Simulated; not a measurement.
Start from TaN (space group P-6m2, No. 187; a = 2.9501 Å, c = 2.8977 Å).

(Cell as relaxed with PBE.)

Levels (PAW, earlier PAW set): PBE (420 eV, scalar-relativistic without spin-orbit coupling); r2SCAN (500 eV, spin-orbit coupling left out).

Each level relaxes its own structure.

```tsv
base	PBE	r2SCAN
volume per atom	10.92 Å³	10.77 Å³
lattice parameter a	295.0 pm	293.6 pm
band gap	zero	zero
```

It is then changed as follows: every lattice vector is stretched by 4.89 %; the atoms relax in the strained cell.

```csv
quantity,PBE,r2SCAN
"pressure (mean of the normal stresses, compression positive)",-35.3 GPa,-37.9 GPa
energy relative to the base (free energy F),+0.211 eV/atom,+0.223 eV/atom
band gap,zero,zero
```

PBE's pressure lies 2.6 GPa above r2SCAN's; PBE's energy relative to the base lies 0.0120 eV/atom below r2SCAN's; the two agree on the band gap. Neither level is exact; r2SCAN is the comparison here, not a measurement.

The mesh was chosen for an insulator and is coarse for the gapless case. With Ta present, leaving out spin-orbit coupling can change the band edges. No phonon test of stability was made. All final runs are without spin polarisation. This is not the structure that TaN has at room temperature and ambient pressure.
